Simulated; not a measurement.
Base system: Ge in the diamond structure (space group Fd-3m, No. 227; a = 5.6762 Å). Axes: x, y, z lie along the cube axes.

Calculations: plane-wave PAW DFT at the PBEsol level (unnamed code 420 eV), no spin-orbit coupling.

For the base:

| Item | Value |
|---|---|
| Pressure | 0.0 GPa |
| Shortest interatomic distance | 2.458 Å |

Modification: compressive biaxial strain of 2.00 % in the plane normal to [001], as in epitaxy on a mismatched substrate; the out-of-plane cell vector and the atoms relax.

**Question.** How does this affect the pressure, valley order, energy relative to the base and shortest interatomic distance?

**Answer.** The pressure (mean of the normal stresses, compression positive) goes from zero to 1.8 GPa; the valley order (the lowest conduction-band minima on the path, energy above the VBM, named in the base's zone) is Γ 0.02 eV; L along [1-1-1] 0.04 eV; a point along [100], about 0.9 Å⁻¹ from Γ 0.25 eV; a point along [001], about 0.9 Å⁻¹ from Γ 0.58 eV; the energy grows by 7.5 meV/atom; the shortest interatomic distance falls by 0.020 Å to 2.438 Å.

No phonon test of stability was made. At this level unstrained Ge has no gap, whereas real Ge is a semiconductor with its lowest conduction valley at L. The tiny gap and Γ lying below L are thus results of PBEsol, not a guide to real strained Ge.
